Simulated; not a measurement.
## (GaP)3/(GaAs)11 zinc blende (001) superlattice on GaAs

A (001) superlattice of 3 double layers of GaP and 11 of GaAs (both in the zinc blende type), in-plane lattice that of GaAs; the cell holds Ga14P3As11.

Level of theory: PBE (plane waves to 420 eV, PAW). Scalar-relativistic, without spin–orbit coupling; PBE gaps are too small against experiment. Its k-point mesh 8×8×1, Fermi–Dirac width 0.01 eV.

- period = 39.52 Å
- in-plane lattice vector = 4.064 Å
- strain of bulk GaP held on this lattice, in plane and along the normal = +4.38 %, then -3.78 %
- PBE gap of the superlattice over the mesh and listed points off it = 0.31 eV

```xyz
28
Lattice="4.0642 0.0000 0.0000 0.0000 4.0642 0.0000 0.0000 0.0000 39.5211" Properties=species:S:1:pos:R:3 pbc="T T T"
Ga     0.0000     0.0000     0.0154
P      2.0321     0.0000     1.3431
Ga     2.0321     2.0321     2.6704
P      0.0000     2.0321     3.9947
Ga     0.0000     0.0000     5.3190
P      2.0321     0.0000     6.6463
Ga     2.0321     2.0321     7.9739
As     0.0000     2.0321     9.4068
Ga     0.0000     0.0000    10.8390
As     2.0321     0.0000    12.2745
Ga     2.0321     2.0321    13.7100
As     0.0000     2.0321    15.1453
Ga     0.0000     0.0000    16.5807
As     2.0321     0.0000    18.0157
Ga     2.0321     2.0321    19.4507
As     0.0000     2.0321    20.8856
Ga     0.0000     0.0000    22.3204
As     2.0321     0.0000    23.7552
Ga     2.0321     2.0321    25.1900
As     0.0000     2.0321    26.6249
Ga     0.0000     0.0000    28.0597
As     2.0321     0.0000    29.4947
Ga     2.0321     2.0321    30.9298
As     0.0000     2.0321    32.3651
Ga     0.0000     0.0000    33.8004
As     2.0321     0.0000    35.2359
Ga     2.0321     2.0321    36.6715
As     0.0000     2.0321    38.1037
```
